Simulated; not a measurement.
A structure of NiGe (0 1 0) on Si0.75Ge0.25, ordered (0 0 1), Al on 1 of 2 substrate sites at each interface (film strained to the substrate, faces as cut) off equilibrium:

```xyz
46
Lattice="5.5326 0.0000 0.0333 0.0000 5.5328 -0.0245 -1.2138 -1.9677 26.4171" Properties=species:S:1:pos:R:3 pbc="T T T"
Ge    -0.0214    -0.2267     5.0439
Si     2.7645     2.5236     5.0431
Al     4.3443     1.0692     0.8962
Si     1.3489     3.5191     0.7314
Ge     2.6897    -0.4173     2.1569
Si     0.0755     2.4994     2.3829
Si     1.4534     1.0911     3.6573
Si     4.1242     3.8732     3.6495
Ge    -0.0709    -0.1733    10.6023
Si     2.6904     2.5710    10.6281
Si     4.1374     1.2275     6.4590
Si     1.3581     3.8998     6.4255
Ge     2.7242    -0.1843     7.8419
Si    -0.0414     2.5874     7.8223
Si     1.3310     1.2439     9.2212
Si     4.0800     3.9300     9.2327
Si     4.0536     1.1944    12.0362
Si     1.2350     3.9020    11.9767
Ge     2.6731    -0.3204    13.4081
Si    -0.1502     2.5927    13.3780
Al     1.7503     1.6241    14.7135
Si     3.7713     3.6134    14.8440
Ni     0.1595    -0.4862    18.3374
Ni     0.3433     1.5075    16.6060
Ni     3.1321     2.2214    16.5194
Ni     2.9644    -1.2021    18.3197
Ge     4.7093     2.7406    18.3479
Ge     1.2607     3.7888    16.6464
Ge     4.1362    -0.0246    16.4999
Ge     1.9531     1.0538    18.3488
Ni     0.1534    -0.4811    21.8438
Ni     0.2695     1.5534    20.1132
Ni     3.0556     2.2626    20.1317
Ni     2.8703    -1.2331    22.0380
Ge    -0.8788     2.7651    21.9021
Ge     1.3055     3.8179    20.0974
Ge     4.0260    -0.0398    20.1557
Ge     1.9257     1.0855    21.9189
Ni    -0.0523    -0.2749    25.5976
Ni     0.3486     1.6081    23.7057
Ni     2.9797     2.2738    23.7700
Ni     2.8490    -1.0945    25.0873
Ge    -0.8853     2.9949    25.4791
Ge     1.0730     3.8667    23.7067
Ge     4.1090     0.1533    23.5982
Ge     1.9633     1.0344    25.5956
```

These are PBE (plane waves to 420 eV, PAW) values and carry that method's errors. Spin–orbit coupling is left out; the runs are not spin-polarised. Its k-point mesh 5×5×1, Fermi–Dirac width 0.05 eV.

Problem. What forces act on the atoms (eV/Å, in the order given), and what is the pressure?

Solution. 
```csv
atom,Fx,Fy,Fz
Ge1,-0.155,0.053,0.029
Si2,0.003,-0.100,0.112
Al3,-0.088,0.122,0.518
Si4,0.052,0.687,0.216
Ge5,0.247,0.201,-0.230
Si6,-0.369,-0.342,0.159
Si7,-0.006,0.002,0.026
Si8,0.104,0.084,0.104
Ge9,0.022,0.036,-0.226
Si10,-0.032,-0.009,0.062
Si11,0.068,-0.170,0.063
Si12,0.006,-0.024,-0.119
Ge13,-0.015,-0.014,-0.077
Si14,0.000,-0.057,0.047
Si15,-0.077,-0.173,-0.047
Si16,0.045,0.008,0.055
Si17,0.024,-0.217,0.096
Si18,0.062,0.118,-0.091
Ge19,-0.224,0.138,-0.114
Si20,0.123,0.024,0.155
Al21,0.033,-0.291,-0.541
Si22,0.450,0.270,-0.378
Ni23,-0.010,-0.161,0.415
Ni24,-0.053,0.367,0.663
Ni25,-0.351,-0.034,0.511
Ni26,0.062,0.064,0.166
Ge27,0.062,0.142,0.050
Ge28,-0.130,-0.062,-0.178
Ge29,-0.057,-0.301,-0.112
Ge30,0.186,-0.042,-0.259
Ni31,0.112,-0.133,-0.002
Ni32,-0.053,0.137,0.021
Ni33,-0.047,-0.131,0.000
Ni34,0.117,0.329,-0.123
Ge35,0.228,-0.060,-0.020
Ge36,-0.144,0.073,-0.050
Ge37,-0.180,0.048,0.113
Ge38,0.100,0.048,-0.050
Ni39,0.139,-0.284,-0.577
Ni40,-0.347,0.223,-0.075
Ni41,-0.040,0.026,0.127
Ni42,0.091,-0.123,-0.307
Ge43,-0.236,-0.358,0.003
Ge44,0.034,0.226,0.028
Ge45,-0.075,-0.227,0.069
Ge46,0.320,-0.116,-0.231
```

Pressure: 0.23 GPa.
